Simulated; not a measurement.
The starting structures come from a database of crystals and need not be the phases stable at ambient conditions.

 Where the default PAW files enter, the runs use the earlier of the program's two default sets.

The decay constant κ of evanescent states in the gap governs leakage through a thin film.

Input:

```
SnS
1.0
    3.74291     0.00000     0.00000
    0.00000     5.71210     0.00000
    1.87146     0.00000     5.50912
Sn S
2 2
Direct
  0.14621   0.75000   0.70758
  0.85379   0.25000   0.29242
  0.81047   0.75000   0.37907
  0.18953   0.25000   0.62093
```

Space group of this cell: Cmcm. The cell was relaxed by PBE-D3(BJ); by PBEsol its mean pressure is -0.9 GPa.

Transport runs along the normal of the first two printed cell vectors.

The gap is the functional's own. No spin-orbit coupling. Mid-gap values are interpolated on the energy grid. The gap is taken on an 8×6×8 k-mesh, and the smallest κ is sought on an 8×6 in-plane mesh only.

Task: Estimate the band gap and the smallest decay constant κ at mid-gap that the program with PBEsol returns for this system.

Result: Gap 0.40 eV on the 8×6×8 mesh, which is too wide: along the transport direction, states between the mesh points reach into it from both edges. The smallest κ on the in-plane mesh is 0.103 1/Å, at (0.375, 0.000) of the in-plane reciprocal vectors. At the zone centre, at the nearest computed energy, the slowest state has κ = 0.13 1/Å.
